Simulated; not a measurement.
Worked example: self-consistent single point of YN (P1, 2 atoms in the cell) in the unnamed code

Computed with PBE, PAW files (plane waves; the unnamed code).

Input:

Unnamed-code input:
```yaml
crystal:
  lattice:
    - [0.000000, 2.440000, 2.440000]
    - [2.440000, 0.000000, 2.440000]
    - [2.440000, 2.440000, 0.000000]
  atoms:
    - { symbol: Y, position: [-0.017391, 0.002272, 0.010698] }
    - { symbol: N, position: [0.517391, 0.497728, 0.489302] }
kpoints:
  mp_grid: { grid: [7, 7, 7] }
hamiltonian:
  xc: pbe
  pseudopotentials: { paw: { folder: ./paw }, kind: paw }
scf:
  occupations: { method: fermi_dirac, width: 0.05 }
output:
  forces: true
  eigenvalues: true
  stress: true
```

Output (repeated stretches shortened):

```
WARN basis.ecutwfc = 420 eV, the default
Pseudopotentials: kind: paw
Pseudopotential: Y, paw, valence charge 11
Pseudopotential: N, paw, valence charge 5
Crystal: 2 atoms, lattice volume = 29.054 Å³
Basis set: ecut = 420 eV, 537 PW (Γ), exchange–correlation on 48×48×48 points (8 copies of the dense FFT grid, shifted against one another)
Bands: 12, of which v1, the nominal top of the filled ones, is band 8 counted from 1 (7 counted from 0)
Symmetry: 1 space group operations
Space group: P1 (ITA 1), of the structure as read, at distance tolerance 3.1e-5 Å
k-points: 172 of 343 (time reversal used)
Initial density: superposition of atomic densities (chi_scale 0.1, normalization cell, long waves kept (reshape's long-wave potential 0.00 eV rms))
Initial wavefunctions: pseudopotential atomic-orbital guess
Eigensolver: davidson
Functional: x = pbe(κ = 0.804, μ = 0.2195149727645171), c = pbe(β = 0.06672455060314922)
SCF iter   1: F=—  HF=-4236.231920 eV  |F-HF|=—  |Δ(HF+E_count)|=         —  Δρ=4.94e-2  dr2=9.76e-1  ethr=3.10e-3  ⟨swp⟩=5.4  Hψ=10643  notcnv=0
all-band conjugate gradients solve this SCF's bands
preconditioner: auto → none
SCF iter   2: F=—  HF=-4236.086167 eV  |F-HF|=—  |Δ(HF+E_count)|=   1.46e-1  Δρ=1.97e-2  dr2=1.03e-1  ethr=3.10e-3  ⟨swp⟩=2.1  Hψ=4140  notcnv=0
SCF iter   3: F=—  HF=-4236.087745 eV  |F-HF|=—  |Δ(HF+E_count)|=   1.58e-3  Δρ=3.98e-3  dr2=3.66e-3  ethr=6.43e-4  ⟨swp⟩=2.0  Hψ=2667  notcnv=0
SCF iter   4: F=—  HF=-4236.088228 eV  |F-HF|=—  |Δ(HF+E_count)|=   4.83e-4  Δρ=3.97e-4  dr2=3.86e-5  ethr=2.28e-5  ⟨swp⟩=1.9  Hψ=2639  notcnv=0
SCF iter   5: F=—  HF=-4236.088226 eV  |F-HF|=—  |Δ(HF+E_count)|=   1.89e-6  Δρ=8.26e-5  dr2=1.10e-6  ethr=2.41e-7  ⟨swp⟩=2.5  Hψ=3087  notcnv=0
SCF iter   6: F=—  HF=-4236.088226 eV  |F-HF|=—  |Δ(HF+E_count)|=   4.25e-7  Δρ=2.83e-5  dr2=2.53e-7  ethr=6.25e-10  ⟨swp⟩=5.2  Hψ=9651  notcnv=0
SCF iter   7: F=-4236.088226 eV  HF=-4236.088226 eV  |F-HF|=6.75e-9  |Δ(HF+E_count)|=   4.00e-8  Δρ=5.24e-6  dr2=8.31e-9  ethr=6.25e-10  ⟨swp⟩=4.0  Hψ=6187  notcnv=0
SCF 1 converged in 7 iterations: F = -4236.088226 eV  dr2 = 8.31e-9
SCF converged after 7 iterations
Free energy (F): -4236.088226 eV
Harris-Foulkes:  -4236.088226 eV  (|F-HF|=6.75e-9)
Internal energy: -4236.088179 eV  (E = F + TS)
E sigma→0 (E₀):  -4236.088202 eV
Entropy (-TS):   -0.000047 eV (-0.024 meV/atom)
Fermi energy:    12.294263 eV
--- Per-component energies (eV) ---
  E_band       = -47.808267
  E_kinetic    = 446.832529
  E_local      = -578.386971  (includes V_loc(G=0)·N_el)
  E_nonlocal   = 60.510316
  E_hartree    = 182.366178
  E_xc         = -240.710866
  E_vxc        = -284.296346  (∫ρ·V_xc dr)
  E_paw        = -2942.845115  (= ΣΔE_a)
  E_vpaw       = -57.201774  (= ΣTr[D̂ρ^β])
  E_aug_tail   = 0.000847  (compensation charges beyond the density's cutoff)
  E_ewald      = -1163.855098
  E_smearing   = -0.000047  (= −TS)
  E_closure    = -0.000000  (closes the sum)
  Σ components = -4236.088226   (vs F -4236.088226, Δ=0.00e0)
--- Forces (eV/Å), atoms counted from 1 ---
  atom   1  Y     -0.11054175     0.04951236     0.13774277
  atom   2  N      0.11054161    -0.04951218    -0.13774278
  max |Σ_I F_I| component: 1.76e-7 eV/Å
--- Stress (GPa, compression-positive) ---
        3.121890       0.067726       0.138774
        0.067725       2.476505      -0.075922
        0.138774      -0.075922       3.427068
  P = ⅓ Tr σ = 3.0085 GPa (30.085 kbar)
  The stress holds the Pulay correction. Without it, at fixed plane waves, as pw.x and ABINIT print it: P = 2.8490 GPa
--- Band table (eV; the first three rows and the last of 172) ---
  k-point 0: bands = ["-28.6676", "-8.3229", "-8.3185", "-8.3177", "-0.8049", "11.9979", "12.0189", "12.0316", "15.2590", "15.3160", "15.3803", "16.2981"]
  k-point 1: bands = ["-28.6447", "-8.5670", "-8.3368", "-8.3342", "-0.4639", "10.8850", "11.4340", "11.4899", "15.3723", "15.7221", "15.8084", "17.3658"]
  k-point 2: bands = ["-28.5927", "-9.0653", "-8.3729", "-8.3706", "0.2736", "9.2439", "10.4834", "10.5149", "15.9684", "16.9195", "16.9694", "19.0424"]
  k-point 171: bands = ["-28.5355", "-9.3751", "-8.5482", "-8.4320", "0.7284", "8.4335", "9.9653", "10.0740", "17.1231", "17.6465", "18.3958", "20.2162"]
```

The run converged in 7 iterations.

The starting cell has typed, rounded lattice constants, without a prior relaxation at this level. Its atoms were displaced at random from the sites of space group no. 225. With a pressure of about 3 GPa the cell is away from its equilibrium volume at this level. The unnamed code's pressure includes its estimate of the finite-basis (Pulay) stress. A band gap read from the levels on this 7×7×7 mesh would be too large, since another mesh or the band path of this cell gives a smaller one.
